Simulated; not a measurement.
Subject: the energy of the reaction as written. Reaction: 18 C (graphite) + 3 Li (bcc) → cell A. A negative value means that the right-hand side lies lower.

Cell A: a layer of C (graphite, P6₃/mmc), 21 atoms, hexagonal cell of 7.39 Å (47.4 Å²), symmetry P6mm, 1.9 Å thick under 16 Å of vacuum, in-plane vectors held at the crystal's; planes from bottom to top: C18 | Li3; added, foreign or displaced atoms, above the top plane: three times Li bound to 6 C at 2.34 Å; spin state with PBE: no moments, k-point mesh 5×5×1.
```xyz
21
Lattice="7.3949 0.0000 0.0000 -3.6974 6.4042 0.0000 0.0000 0.0000 17.5416" Properties=species:S:1:pos:R:3 pbc="T T T"
C      0.0000     0.0001     7.9558
C      1.2324     0.7116     7.9558
C     -1.2324     2.1347     7.9558
C      0.0000     2.8462     7.9558
C      4.9299     4.2694     7.9558
C     -1.2324     4.9810     7.9558
C      2.4650     0.0000     7.9558
C      3.6974     0.7115     7.9558
C      1.2324     2.1347     7.9558
C      2.4650     2.8463     7.9558
C      0.0000     4.2695     7.9558
C      1.2324     4.9810     7.9558
C      4.9299     0.0000     7.9558
C      6.1625     0.7116     7.9558
C      3.6974     2.1348     7.9558
C      4.9299     2.8463     7.9558
C      2.4650     4.2694     7.9558
C      3.6974     4.9810     7.9558
Li     0.0000     1.4231     9.8071
Li     0.0000     5.6926     9.8071
Li     3.6974     3.5579     9.8071
```

Reference: C (graphite, P6₃/mmc), 36 atoms in the cell, a perfect crystal on lattice vectors that match the other cells', k-point mesh 5×5×4 on the run's own vectors.

Reference: Li (bcc, Im-3m), 1 atom in the cell, k-point mesh 24×24×24 on the run's own vectors. Conventional cell: a = 3.322 Å, b = 3.322 Å, c = 3.322 Å, α = 90.00°, β = 90.00°, γ = 90.00°.

Plane-wave PAW calculations with the program, its PAW set soft_1, cutoff 420 eV, 500 eV for r2SCAN. The structures are at rest with PBE+D3(BJ), within the held lattices; other levels are single points on them. Neutral cells; Fermi-Dirac smearing of at most 0.10 eV in the solids, energies taken to zero width. The lattices are those relaxed with PBE+D3(BJ), so at other levels the solids can be strained, which adds to the spread. Larger cells are relaxed from a start prepared with the learned potential CHGNet till forces fall under 0.03 eV/Å, which some starts already meet. A dispersion term (D3(BJ), or D4 for r2SCAN) was computed beside these levels and is taken off wherever the name lacks it. Nuclei at rest; no vibrational terms. The structures are the rest points that the relaxations reached, not proven lowest. Values are for these cell sizes. Cell A has symmetry P6mm and got no random move, so less symmetric positions, which may lie lower, weren't tried.

Task: Estimate the value that PBE+D3(BJ) returns for this input.

Result: 3.17 eV, for 18 C (graphite) + 3 Li (bcc) → cell A.

Task: List the value at the remaining levels and say how far they part.

Result: 
```json
[
 {"Method": "PBE", "value (eV)": "1.57", "less PBE+D3(BJ)": "-1.60"},
 {"Method": "r2SCAN", "value (eV)": "1.82", "less PBE+D3(BJ)": "-1.35"},
 {"Method": "r2SCAN+D4", "value (eV)": "2.59", "less PBE+D3(BJ)": "-0.58"}
]
```

The levels span 1.60 eV, from PBE (1.57) to PBE+D3(BJ) (3.17).
